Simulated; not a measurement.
**Short convergence ladders for a (110) slab of CuI (cut from a parent of space group no. 216; 8 atoms in the cell)**

```
CuI
1.0
    6.08025     0.00000     0.00000
    0.00000     4.29939     0.00000
    0.00000     0.00000    20.44911
Cu I
4 4
Direct
  0.00000   0.25000   0.44744
  0.50000   0.75000   0.34231
  0.00000   0.25000   0.65769
  0.50000   0.75000   0.55256
  0.25000   0.25000   0.34231
  0.75000   0.75000   0.44744
  0.25000   0.25000   0.55256
  0.75000   0.75000   0.65769
```

Base method: PBEsol, default PAW files made with PBE (plane waves).

Base settings: basis.ecutwfc = 420 eV; kpoints.mp_grid.grid = 2 3 1; hamiltonian.xc = pbesol; hamiltonian.pseudopotentials = {kind: paw} (the program's default PAW files); scf.occupations.method = fermi_dirac; scf.occupations.width = 0.05 eV.

The count of work is k-points × plane waves × bands × iterations; it is no time. Core times come from one kind of shared machine, to one figure; runs under 30 s give none.

**The vacuum**

The mesh stays at the base's, so the ladder's end is converged at best in this setting alone.

Only quantities that move along the ladder and can be compared are tabulated; the gap is left out on so coarse a mesh.

| vacuum between outermost atoms (Å) | free energy less the last step's (meV/atom) | largest difference of a force vector from the last step's (eV/Å) | count of work / last |
|---|---|---|---|
| 3.0 | -29.73 | 0.585 | 0.26 |
| 4.0 | 0.68 | 0.095 | 0.32 |
| 5.0 | 1.63 | 0.013 | 0.35 |
| 6.0 | 0.57 | 0.004 | 0.38 |
| 7.0 | 0.16 | 0.001 | 0.41 |
| 8.0 | 0.05 | 0.000 | 0.44 |
| 10.0 | 0.00 | 0.000 | 0.50 |
| 12.0 | 0.00 | 0.000 | 0.56 |
| 14.0 | 0.00 | 0.000 | 0.62 |
| 17.0 | 0.00 | 0.000 | 0.64 |
| 20.0 | 0.01 | 0.000 | 0.72 |
| 25.0 | 0.00 | 0.000 | 0.86 |
| 30.0 | 0.00 | 0.000 | 1.0 |

Smallest vacuum between outermost atoms (Å) that holds the free energy within 1 meV/atom of the last step, with all finer ones: 6.0, at 0.38 of the last step's count of work; the step before is off by 1.6 meV/atom.

Smallest vacuum between outermost atoms (Å) that holds the forces within 0.005 eV/Å of the last step, with all finer ones: 6.0, at 0.38 of the last step's count of work; the step before is off by 0.013 eV/Å.

**The k-point mesh**

Only quantities that move along the ladder and can be compared are tabulated.

| kpoints.mp_grid.grid | free energy less the last step's (meV/atom) | largest difference of a force vector from the last step's (eV/Å) | count of work / last | core time / last (rough) |
|---|---|---|---|---|
| 1 2 1 | 71.35 | 0.217 | 0.042 | – |
| 2 2 1 | 77.97 | 0.134 | 0.083 | – |
| 2 3 1 | 15.46 | 0.029 | 0.083 | – |
| 3 4 1 | 3.60 | 0.009 | 0.12 | – |
| 4 5 1 | 0.96 | 0.003 | 0.19 | 0.3 |
| 4 6 1 | 0.32 | 0.001 | 0.25 | 0.4 |
| 5 7 1 | 0.11 | 0.000 | 0.25 | 0.4 |
| 6 8 1 | 0.04 | 0.000 | 0.42 | 0.7 |
| 7 9 1 | 0.02 | 0.000 | 0.42 | 0.7 |
| 8 11 1 | 0.00 | 0.000 | 0.62 | 0.9 |
| 9 12 1 | 0.00 | 0.000 | 0.73 | 1 |
| 10 14 1 | 0.00 | 0.000 | 1.0 | 1 |

Coarsest kpoints.mp_grid.grid that holds the forces within 0.005 eV/Å of the last step, with all finer ones: 4 5 1, at 0.19 of the last step's count of work and about 0.3 of the last step's time; the step before is off by 0.009 eV/Å.

Coarsest kpoints.mp_grid.grid that holds the free energy within 2 meV/atom of the last step, with all finer ones: 4 5 1, at 0.19 of the last step's count of work and about 0.3 of the last step's time; the step before is off by 3.6 meV/atom.

**The plane-wave cutoff**

The mesh stays at the base's, so the ladder's end is converged at best in this setting alone.

Only quantities that move along the ladder and can be compared are tabulated; the gap is left out on so coarse a mesh.

```tsv
basis.ecutwfc	free energy less the last step's (meV/atom)	largest difference of a force vector from the last step's (eV/Å)	count of work / last
210 eV	8040.05	0.280	0.14
250 eV	1607.10	0.103	0.18
295 eV	204.77	0.046	0.21
355 eV	6.88	0.002	0.28
420 eV	2.42	0.000	0.39
505 eV	0.39	0.000	0.47
630 eV	0.09	0.000	0.65
840 eV	0.00	0.000	1.0
```

Coarsest basis.ecutwfc that holds the free energy within 5 meV/atom of the last step, with all finer ones: 420 eV, at 0.39 of the last step's count of work; the step before is off by 6.9 meV/atom.

Coarsest basis.ecutwfc that holds the forces within 0.01 eV/Å of the last step, with all finer ones: 355 eV, at 0.28 of the last step's count of work; the step before is off by 0.046 eV/Å.

On the base run: the starting cell has typed, rounded lattice constants, without a prior relaxation at this level. The slab is cut from that crystal, and its faces are unrelaxed. Its lattice was rescaled by up to half a per cent. Spin polarisation is off, though cut faces can carry moments; a gap of a slab can lie between surface states. In the base run, forces exceed 1 eV/Å.

Keys are those of the program.
